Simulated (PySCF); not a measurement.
PySCF 2.14.0, unrestricted R2SCAN/def2-svp, df: cyclopentadiene cation (C1=CCC=C1), charge +1, multiplicity 2, 11 atoms. The geometry is a generated start, not checked to be a minimum at this level.

```json
{
  "task": "energy",
  "method": "r2scan",
  "basis": "def2-svp",
  "two_electron_scheme": "density fitting",
  "mol.max_memory": "3000 MB",
  "mf.max_cycle": "100",
  "mf.conv_tol": "1e-09 (default)",
  "mf.grids.level": "3 (default)",
  "basis_functions": "100",
  "grid_points": "129440"
}
```

```xyz
11

C     -1.0481     0.7386    -0.2012
C      0.2269     1.1477    -0.1571
C      1.1172    -0.0246     0.0985
C      0.1482    -1.1560     0.1874
C     -1.0960    -0.6922     0.0123
H     -1.9173     1.3512    -0.3676
H      0.6002     2.1479    -0.2791
H      1.6863     0.0949     1.0230
H      1.8420    -0.1678    -0.7068
H      0.4458    -2.1729     0.3682
H     -2.0052    -1.2669     0.0225
```

Charge 1 and multiplicity 2 are set for this test and not shown to be the ground state.

With the defaults (mf.DIIS = CDIIS, mf.diis = true, mf.init_guess = minao, mf.damp = 0, mf.diis_start_cycle = 1, mf.diis_space = 8) it converges in 13 Fock builds. One run each on 2 threads, 1 BLAS thread, with these changes:
- mf.diis = false
- mf.init_guess = 1e
- mf.diis_space = 12
- mf.init_guess = atom
- mf.init_guess = huckel
- mf.DIIS = EDIIS
- mf.diis = false, mf.damp = 0.7, mf.diis_start_cycle = 999
- mf.damp = 0.3, mf.diis_start_cycle = 4
- mf.DIIS = ADIIS

Q: Which of these changes keep the SCF from converging, or lead it to another solution?

A: No convergence: mf.DIIS = EDIIS; mf.diis = false (the run ends without SCF convergence in 100 cycles). The rest reach the solution of the defaults.

```
setting                                                    Fock builds             end
---------------------------------------------------------  -----------  --------------
the defaults                                                        13   same solution
mf.diis_space = 12                                                  13   same solution
mf.init_guess = huckel                                              14   same solution
mf.init_guess = atom                                                14   same solution
mf.damp = 0.3, mf.diis_start_cycle = 4                              15   same solution
mf.init_guess = 1e                                                  18   same solution
mf.DIIS = ADIIS                                                     20   same solution
mf.diis = false, mf.damp = 0.7, mf.diis_start_cycle = 999           41   same solution
mf.DIIS = EDIIS                                                    101  no convergence
mf.diis = false                                                    101  no convergence
```
